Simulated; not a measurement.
LaTiO2N (Imma, No. 74, 10 atoms in the cell; start mp-1222753), treated with PBEsol (plane waves, PAW).

Settings: plane-wave cutoff 520 eV, 8×8×8 k mesh, Fermi–Dirac smearing 0.01 eV, no spin polarisation, scalar-relativistic PAW data made under PBE.

Cell (relaxed at this level):

LaTiNO2 is taken in the orthorhombic space group Imma (No. 74), Pearson symbol oI20. Lattice parameters: a = 5.4773 Å, b = 7.9015 Å, c = 5.5432 Å, α = β = γ = 90.00°. La on 4e is surrounded by 1 N at 2.414 Å and 2 N at 2.766 Å and 1 N at 3.129 Å and 4 O at 2.575 Å and 4 O at 2.987 Å. Ti on 4b sees 4 O at 1.968 Å and 2 N at 2.010 Å (octahedral). N on 4e has 2 Ti at 2.010 Å and 1 La at 2.414 Å and 2 La at 2.766 Å and 1 La at 3.129 Å. O on 8g has 2 Ti at 1.968 Å and 2 La at 2.575 Å and 2 La at 2.987 Å. (Neighbours: up to the widest gap in distance over summed covalent radii, below 1.35, at either atom; cation-cation and far metal-metal contacts left out.)
(The calculation used a cell of 10 atoms; values per cell refer to that cell.)

Q: Give the computed band gap and smallest direct gap on the k points sampled.

A: 
band gap: 0.95 eV
smallest direct gap on the k points sampled: 0.98 eV

Spin–orbit coupling is not included.

A start named mp-… is a Materials Project structure, which need not be a measured phase.

The program is an electronic-structure code.
